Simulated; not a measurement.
YB₂C₂ (P4/mbm), the program with PBEsol, DFPT electron-phonon coupling, linearised Boltzmann equation. Phonon-limited resistivity 15.2 μΩ·cm at 300 K, 22.6 μΩ·cm at 400 K, current-weighted mean free path 11.0 nm, Drude plasma energy 5.13 eV (in the ab plane).

Question: What is the classical skin depth at 10 GHz and 300 K (nonmagnetic, μ₀ = 1.257×10⁻⁶ H/m)?

Answer: δ = √(ρ/(π f μ₀)) = 1960 nm.

Question: What Drude relaxation time do resistivity and plasma energy imply at 300 K?

Answer: ω_p = 7.79e15 s⁻¹, so τ = 1/(ε₀ ω_p² ρ) = 12.2 fs, a damping ħ/τ of 53.8 meV.

Question: Estimate the electronic thermal conductivity at 300 K by the Wiedemann-Franz law (L₀ = 2.44×10⁻⁸ W·Ω/K²).

Answer: L₀T/ρ = 2.44×10⁻⁸ × 300/(15.2×10⁻⁸) = 48.2 W/(m·K). Inelastic scattering puts the true Lorenz number somewhat under L₀ near and below the Debye temperature.

A metal at this level (no band gap). Only scattering by harmonic phonons is included (no impurities, grain boundaries, electron-electron scattering or thermal expansion). Spin-orbit coupling is left out. The squared frequency of the phonon mode least converged on the k mesh is uncertain by about 25 %. Halving the electron mesh (16x16x24) moves the resistivity by up to 4 % at 300 K, the mean free path by up to 9 %. Smearing 0.20 eV; phonons on a 3x3x4 q mesh, which this run doesn't test.

Computed structure with no diffraction record at hand here (it may be known, metastable or hypothetical): YB2C2 (P4/mbm).
